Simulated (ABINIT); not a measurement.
**Worked example: self-consistent single point of a Te₂Mo monolayer in vacuum (P-6m2, 3 atoms in the cell) in ABINIT**

Computed with LDA (PW92), norm-conserving pseudopotentials (PseudoDojo nc-sr-04 LDA standard) (plane waves; ABINIT 10.0.3).

Input as run:

```
# Te2Mo, PseudoDojo nc-sr-04 LDA standard
pp_dirpath "./"
pseudos "Te.upf, Mo.upf"
acell 6.6464530946 6.6464530946 32.7149745743
rprim
         1.0000000000    0.0000000374    0.0000000000
        -0.5000000324    0.8660253851    0.0000000000
         0.0000000000    0.0000000000    1.0000000000
natom 3
ntypat 2
znucl 52 42
typat 1 1 2
xcart
        -0.0000001434    3.8373314833   29.3734670713
        -0.0000001434    3.8373314833    3.3415075030
         0.0000000000    0.0000000000    0.0000000000
ecut 41
occopt 1
nband 25
kptopt 1
ngkpt 6 6 1
nshiftk 1
shiftk 0 0 0
nstep 100
tolvrs 1.0e-12
prtwf 0
prtden 0
```

Output (repeated stretches shortened):

```
 Symmetries : space group P-6 m 2 (#187); Bravais hP (primitive hexag.)

 -outvars: echo values of preprocessed input variables --------
            acell      6.6464530946E+00  6.6464530946E+00  3.2714974574E+01 Bohr
             ecut      4.10000000E+01 Hartree
              ixc       -1012
         kptrlatt        6    0    0      0    6    0      0    0    1
          kptrlen      3.98787186E+01
            natom           3
            nband          25
            ngfft          40      40     192
             nkpt           7
            nstep         100
             nsym          12
           ntypat           2
            rprim      1.0000000000E+00  3.7400000000E-08  0.0000000000E+00
                      -5.0000003240E-01  8.6602538510E-01  0.0000000000E+00
                       0.0000000000E+00  0.0000000000E+00  1.0000000000E+00
          spgroup         187
           tolvrs      1.00000000E-12
            typat      1  1  2
             xred      3.3333333333E-01  6.6666666667E-01  8.9786000000E-01
                       3.3333333333E-01  6.6666666667E-01  1.0214000000E-01
                       0.0000000000E+00  0.0000000000E+00  0.0000000000E+00
            znucl       52.00000   42.00000

== DATASET  1 ==================================================================

 Real(R)+Recip(G) space primitive vectors, cartesian coordinates (Bohr,Bohr^-1):
 R(1)=  6.6464531  0.0000002  0.0000000  G(1)=  0.1504562  0.0868659  0.0000000
 R(2)= -3.3232268  5.7559971  0.0000000  G(2)= -0.0000000  0.1737318  0.0000000
 R(3)=  0.0000000  0.0000000 32.7149746  G(3)=  0.0000000  0.0000000  0.0305670
 Unit cell volume ucvol=  1.2515757E+03 bohr^3
 Angles (23,13,12)=  9.00000000E+01  9.00000000E+01  1.20000000E+02 degrees

 getcut: wavevector=  0.0000  0.0000  0.0000  ngfft=  40  40 192
         ecut(hartree)=     41.000   => boxcut(ratio)=   2.03609

12 -1012 3 -1 1278                            pspcod,pspxc,lmax,lloc,mmax
     nproj     3     2     2     2

12 -1012 2 -1 1602                            pspcod,pspxc,lmax,lloc,mmax
     nproj     2     2     2     0

   4.05929393E+03                                ecore*ucvol(ha*bohr**3)

_setup2: Arith. and geom. avg. npw (full set) are   15699.139   15699.110

--- !BeginCycle
solver: {iscf: 7, nstep: 100, nline: 4, wfoptalg: 0, }
tolerances: {tolvrs: 1.00E-12, }
...

     iter   Etot(hartree)      deltaE(h)  residm     vres2
 ETOT  1  -275.21852637964    -2.752E+02 1.331E+00 7.629E+04
 ETOT  2  -276.21929275738    -1.001E+00 5.068E-02 9.251E+04
 ETOT  3  -279.39230098439    -3.173E+00 1.892E-02 6.930E+03
 ETOT  4  -279.46133888682    -6.904E-02 2.032E-02 4.150E+03
 ETOT  5  -279.48663814929    -2.530E-02 5.398E-03 2.405E+03
 ETOT  6  -279.50221572625    -1.558E-02 3.804E-03 1.388E+03
   [... 18 lines left out ...]
 ETOT 25  -279.51599809230    -2.274E-11 5.649E-04 1.049E-09
 ETOT 26  -279.51599809240    -1.020E-10 1.722E-04 4.779E-10
 ETOT 27  -279.51599809226     1.401E-10 3.194E-04 6.307E-11
 ETOT 28  -279.51599809230    -3.683E-11 9.135E-05 1.370E-12
 ETOT 29  -279.51599809237    -7.083E-11 1.642E-04 1.107E-13

 At SCF step   29       vres2   =  1.11E-13 < tolvrs=  1.00E-12 =>converged.

 Cartesian components of stress tensor (hartree/bohr^3)
  sigma(1 1)=  2.78336863E-05  sigma(3 2)=  0.00000000E+00
  sigma(2 2)=  2.78336862E-05  sigma(3 1)=  0.00000000E+00
  sigma(3 3)= -1.12915153E-05  sigma(2 1)=  3.22103558E-14

 ----iterations are completed or convergence reached----

 reduced coordinates (array xred) for    3 atoms
       0.333333333333      0.666666666667      0.897860000001
       0.333333333333      0.666666666667      0.102139999999
       0.000000000000      0.000000000000      0.000000000000
 cartesian forces (eV/Angstrom) at end:
    1      0.00000000000000     0.00000000000000    -0.11215478599053
    2      0.00000000000000    -0.00000000000000     0.11215478599053
    3     -0.00000000000000    -0.00000000000000    -0.00000000000000
 frms,max,avg= 5.2870273E-02 1.1215479E-01   0.000E+00  0.000E+00  0.000E+00 e/A
 length scales=  6.646453094600  6.646453094600 32.714974574300 bohr
              =  3.517151495625  3.517151495625 17.312018924321 angstroms
 Fermi (or HOMO) energy (hartree) =  -0.00293   Average Vxc (hartree)=  -0.19066
 Eigenvalues (hartree) for nkpt=   7  k points:
 kpt#   1, nband= 25, wtk=  0.02778, kpt=  0.0000  0.0000  0.0000 (reduced coord)
  -2.22485   -1.33935   -1.33935   -1.33878   -1.33878   -1.33693   -1.33693   -1.33645
  -1.33645   -1.33624   -1.33581   -1.27781   -1.27185   -1.27185   -0.47213   -0.43373
  -0.18765   -0.06705   -0.06705   -0.06323   -0.03625   -0.03625   -0.01762    0.11550
   0.11599
 prteigrs : prtvol=0 or 1, do not print more k-points.

--- !EnergyTerms
comment             : Components of total free energy in Hartree
kinetic             :  1.35990010456604E+02
hartree             :  4.97010540828697E+02
xc                  : -5.87125193541512E+01
Ewald energy        :  2.73924366381526E+02
psp_core            :  3.24334682587995E+00
local_psp           : -1.08176872576785E+03
non_local_psp       : -4.92030174630801E+01
total_energy        : -2.79515998092372E+02
total_energy_eV     : -7.60601711910255E+03
band_energy         : -4.17764545400041E+01
...

-Cartesian components of stress tensor (GPa)         [Pressure= -4.3519E-01 GPa]
- sigma(1 1)=  8.18895186E-01  sigma(3 2)=  0.00000000E+00
- sigma(2 2)=  8.18895184E-01  sigma(3 1)=  0.00000000E+00
- sigma(3 3)= -3.32207793E-01  sigma(2 1)=  9.47661225E-10

 Calculation completed.
```

The run converged in 29 iterations. The stress and pressure are averaged over the whole cell, vacuum included, so they aren't those of bulk Te₂Mo.

The starting cell comes from a database of computed structures (which also holds hypothetical and non-ambient phases and stackings), without a prior relaxation at this level. Its lattice was rescaled by a random factor within 2.5 % of one.

Cost on one core of a shared machine: roughly 5 min.
